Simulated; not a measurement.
A calculation on α-phase Li₃N returned lattice constant a 3.595 Å, lattice parameter c 3.840 Å, equilibrium volume per atom 10.74 Å³/atom.

For reference: lattice parameter c 3.866 Å (measured, temperature not stated, no zero-point or thermal correction; as tabulated in "Time-of-flight neutron diffraction study of Li3N at high temperature  Sample …).

Which level of theory produced these numbers?
A. PBE
B. HSE06
C. rVV10
D. LDA

B, HSE06

The others give: rVV10 3.629 Å, 3.856 Å, 10.99 Å³/atom; PBE 3.634 Å, 3.865 Å, 11.05 Å³/atom; LDA 3.543 Å, 3.786 Å, 10.29 Å³/atom.

Unless a cell is named, each level is at its own relaxed cell (HSE06 10.74, LDA 10.29, PBE 11.05, rVV10 10.99 Å³/atom).

The program's density-functional and Hartree–Fock values are scalar-relativistic unless marked +SOC, with PAW data made under PBE.
